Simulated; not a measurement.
An input (r2SCAN+rVV10, no spin-orbit coupling, earlier PAW set):

Input:
```yaml
crystal:
  lattice:
    - [1.3764864989, 0.7947148507, 6.6529642969]
    - [-1.3764864989, 0.7947148507, 6.6529642969]
    - [0, -1.5894297014, 6.6529642969]
  atoms:
    - { symbol: W, position: [0.9983526834, 0.9983526834, 0.9983526834] }
    - { symbol: Os, position: [0.5543004132, 0.5543004132, 0.5543004132] }
    - { symbol: Os, position: [0.7786439037, 0.7786439037, 0.7786439037] }
basis: { ecutwfc: 500, ecutrho_ratio: 4, xc_grid: 4, fft_grid_basis: typed }
kpoints: { mp_grid: { grid: [19, 19, 19] } }
hamiltonian:
  xc: r2scan
  dispersion: rvv10
  pseudopotentials: { paw: { folder: ./paw }, kind: paw }
scf: { occupations: { method: fermi_dirac, width: 0.05 }, convergence: { dr2_threshold: 0.0000000003 } }
output: { forces: true, stress: true }
checkpoint: { write: state.ck, write_every: 1000 }
```

### Question
Which symmetry and how many k-points will the program report, and about how many plane waves at Γ?

### Answer
Space group R3m (ITA 160) with 6 operations, k-points 670 of 6859, and 1087 plane waves at Γ.

Whether these cells are dynamically stable was not tested. The final runs are not spin-polarised. The cell was made from WS2 by this change: S → Os; the result is a hypothetical phase, not in the database extracts checked. Os2W changed shape or symmetry markedly on relaxing and may have left the parent's structure type.
